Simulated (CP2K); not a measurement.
A self-consistent single point of HfTeSe (P3m1, 3 atoms in the cell) with CP2K.

Computed with PBEsol, GPW, DZVP-MOLOPT-SR-GTH basis, GTH-PBE potentials (GTH_POTENTIALS) in CP2K 2026.2.

```
CELL_PARAMETERS angstrom
      3.86459     0.00000     0.00000
     -1.93230     3.34683     0.00000
      0.00000     0.00000     6.73573
ATOMIC_POSITIONS crystal
  Hf 0.00000 0.00000 0.98919
  Te 0.66667 0.33333 0.25072
  Se 0.33333 0.66667 0.76752
```

Reference input (self-consistent single point, DFT PBEsol, GPW, DZVP-MOLOPT-SR-GTH basis, GTH-PBE potentials (GTH_POTENTIALS)): CUTOFF = 500 Ry; REL_CUTOFF = 60 Ry; SMEAR/METHOD = FERMI_DIRAC; ELECTRONIC_TEMPERATURE = 1160.45 K; KPOINTS/SCHEME = MONKHORST-PACK 5 5 3; XC_FUNCTIONAL = PBE:PBESOL; Hf/BASIS_SET = DZVP-MOLOPT-SR-GTH-q12; Hf/POTENTIAL = GTH-PBE-q12; Te/BASIS_SET = DZVP-MOLOPT-SR-GTH-q6; Te/POTENTIAL = GTH-PBE-q6; Se/BASIS_SET = DZVP-MOLOPT-SR-GTH-q6; Se/POTENTIAL = GTH-PBE-q6. This run's input differs from it in these lines:

```diff
@@ -35,4 +35,4 @@
       &SMEAR ON
-        METHOD FERMI_DIRAC
-        ELECTRONIC_TEMPERATURE [K] 1160.45
+        METHOD GAUSSIAN
+        SIGMA [eV] 0.3
       &END SMEAR
@@ -40,3 +40,4 @@
     &KPOINTS
-      SCHEME MONKHORST-PACK 5 5 3
+      SCHEME MONKHORST-PACK 8 8 5
+      GAMMA_CENTERED T
     &END KPOINTS
```

Output (repeated stretches shortened):

```
 SCF WAVEFUNCTION OPTIMIZATION

  Step     Update method      Time    Convergence         Total energy    Change
     1 NoMix/Diag. 0.30E+00      -     1.61074286       -67.0145866419 -6.70E+01
     2 Broy./Diag. 0.30E+00      -     0.05090821       -67.4652808988 -4.51E-01
     3 Broy./Diag. 0.30E+00      -     0.20322792       -67.1525414309  3.13E-01
     4 Broy./Diag. 0.30E+00      -     0.06390783       -66.9386538125  2.14E-01
     5 Broy./Diag. 0.30E+00      -     0.03835884       -66.9416652082 -3.01E-03
     6 Broy./Diag. 0.30E+00      -     0.01248084       -66.8720920432  6.96E-02
   [... 8 lines left out ...]
    15 Broy./Diag. 0.30E+00      -     0.00001734       -66.8366839921  9.19E-05
    16 Broy./Diag. 0.30E+00      -     0.00000276       -66.8366567464  2.72E-05
    17 Broy./Diag. 0.30E+00      -     0.00000540       -66.8366623638 -5.62E-06
    18 Broy./Diag. 0.30E+00      -     0.00000043       -66.8366628376 -4.74E-07
  *** SCF run converged in    18 steps ***

  Overlap energy of the core charge distribution:               0.00000000177702
  Self energy of the core charge distribution:               -110.11282124206812
  Core Hamiltonian energy:                                     23.46144184317197
  Hartree energy:                                              29.66689596067484
  Exchange-correlation energy:                                 -9.85148126027961
  Smearing free energy correction:                             -0.00069814004710
  Fermi energy:                                                 0.19391396386200

  Total energy:                                               -66.83666283764022
  Total energy (extrapolated to sigma->0):                    -66.83631376761667

   [... lines left out ...]

 STRESS| Analytical stress tensor [bar]
 STRESS|                        x                   y                   z
 STRESS|      x       -6.65405278956E+03  -2.44424657995E-01  -6.64662822460E-01
 STRESS|      y       -2.44424657995E-01  -6.65431603604E+03   3.84324738969E-01
 STRESS|      z       -6.64662822460E-01   3.84324738969E-01   1.43207062189E+04
 STRESS| 1/3 Trace                                             3.37445797760E+02
```

The run converged in 18 iterations. Against the reference run the free energy falls by 19.9 meV/atom, the pressure goes from 0.17 to 0.03 GPa and the largest force hardly changes (0.885 to 0.879 eV/Å).

The starting cell comes from a database of computed structures (which also holds hypothetical and non-ambient phases and stackings), without a prior relaxation at this level. Its lattice was rescaled by up to half a per cent. One atom was moved a little off its site on purpose. Values carry the incompleteness of an atom-centred basis. The potentials were made for another functional than the one used.

Cost on one core of a shared machine: roughly 70 s.
